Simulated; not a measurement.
wurtzite CdS, (11-20) cell, strained to ZnSe (held in plane at the lattice of ZnSe): strain -3.55 and -2.67 % in plane, +3.56 % along the normal after relaxing.

```yaml
crystal:
  lattice:
    - [7.01030, 0.00000, 0.00000]
    - [0.00000, 6.64665, 0.00000]
    - [0.00000, 0.00000, 4.34578]
  atoms:
    - { symbol: Cd, position: [0.99828, 0.99666, 0.00000] }
    - { symbol: S, position: [0.01297, 0.37934, 0.00000] }
    - { symbol: Cd, position: [0.66838, 0.49666, 0.00000] }
    - { symbol: S, position: [0.65369, 0.87934, 0.00000] }
    - { symbol: Cd, position: [0.49828, 0.99666, 0.50000] }
    - { symbol: S, position: [0.51297, 0.37934, 0.50000] }
    - { symbol: Cd, position: [0.16838, 0.49666, 0.50000] }
    - { symbol: S, position: [0.15369, 0.87934, 0.50000] }
```

Methods: PBE (plane waves to 420 eV, PAW); HSE06 (plane waves to 420 eV, PAW). Geometries and values that name no level are of the first. No spin–orbit coupling; PBE gaps are too small against experiment. Its k-point mesh 5×5×7, Fermi–Dirac width 0.01 eV. HSE06 ran on meshes of its own (3×3×5); its edges and gaps are taken over the mesh and over extra points off it, mostly where PBE has its edges.

All levels ran on one geometry.

```csv
level,mesh,gap (eV),valence edge over the mean potential (eV),conduction edge (eV)
PBE,5×5×7,1.10,1.18,2.28
HSE06,3×3×5,…,…,…
```

What belongs in the gaps?


- HSE06, gap (eV): 2.12
- HSE06, valence edge over the mean potential (eV): 0.53
- HSE06, conduction edge (eV): 2.65
